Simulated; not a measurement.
## How a calculation on the (101) slab of AlB2 (cut from a parent of space group no. 191; 9 atoms in the cell) responds to its settings

```yaml
crystal:
  lattice:
    - [3.03687, 0.00000, 0.00000]
    - [1.51843, 4.22932, 0.00000]
    - [0.00000, 0.00000, 19.74830]
  atoms:
    - { symbol: Al, position: [0.93578, 0.55776, 0.44007] }
    - { symbol: Al, position: [0.62913, 0.17106, 0.54280] }
    - { symbol: Al, position: [0.32248, 0.78436, 0.64554] }
    - { symbol: B, position: [0.52465, 0.38001, 0.35446] }
    - { symbol: B, position: [0.65355, 0.12221, 0.42295] }
    - { symbol: B, position: [0.21800, 0.99331, 0.45719] }
    - { symbol: B, position: [0.34690, 0.73551, 0.52568] }
    - { symbol: B, position: [0.91135, 0.60661, 0.55993] }
    - { symbol: B, position: [0.04025, 0.34881, 0.62841] }
```

Base run A: PBE, PAW files, self-consistent single point.

Its settings: kpoints.mp_grid.grid = 15 15 1; hamiltonian.xc = pbe; hamiltonian.pseudopotentials = {kind: paw} (the program's default PAW files); scf.occupations.method = cold; scf.occupations.width = 0.136 eV; efield.axis = 3; efield.dipole_correction = true.

The starting cell comes from a database of computed structures (which also holds hypothetical and non-ambient phases and stackings), without a prior relaxation at this level. The slab is cut from that crystal, and its faces are unrelaxed. Its lattice was rescaled in the plane by a random factor within 2.5 % of one. Spin polarisation is off, though cut faces can carry moments; the slab shows no gap. In the base run, forces exceed 1 eV/Å.

ΔF is the free energy per atom less that of run A. 

Run A gave: largest force (eV/Å) 2.168; iterations 10.

Runs:
- B: scf.mixing.algorithm, scf.mixing.beta = anderson, 0.02
- C: scf.mixing.algorithm, scf.mixing.beta = anderson, 0.05
- D: scf.mixing.algorithm, scf.mixing.beta = anderson, 0.1
- E: scf.mixing.algorithm, scf.mixing.beta = anderson, 0.2
- F: scf.mixing.algorithm, scf.mixing.beta = anderson, 0.3
- G: scf.mixing.algorithm, scf.mixing.beta = anderson, 0.5
- H: scf.mixing.algorithm, scf.mixing.beta = anderson, 0.7
- I: scf.mixing.algorithm, scf.mixing.beta = anderson, 0.9
- J: scf.mixing.algorithm, scf.mixing.beta = anderson, 1

Question: Which runs reach the base run's state, and which is quickest in iterations?

Answer: Runs B, C, D, E, F, G, H, I, J gave the same state as A (within 1 meV/atom). The fewest iterations to that state were 9 (H, I); the most were 41.

```tsv
run	ΔF (meV/atom)	largest force (eV/Å)	iterations
A	0.00	2.168	10
B	0.00	2.168	41
C	0.00	2.168	24
D	0.00	2.168	18
E	0.00	2.168	14
F	0.00	2.168	12
G	0.00	2.168	10
H	0.00	2.168	9
I	0.00	2.168	9
J	0.00	2.168	10
```

Keys are those of the program.
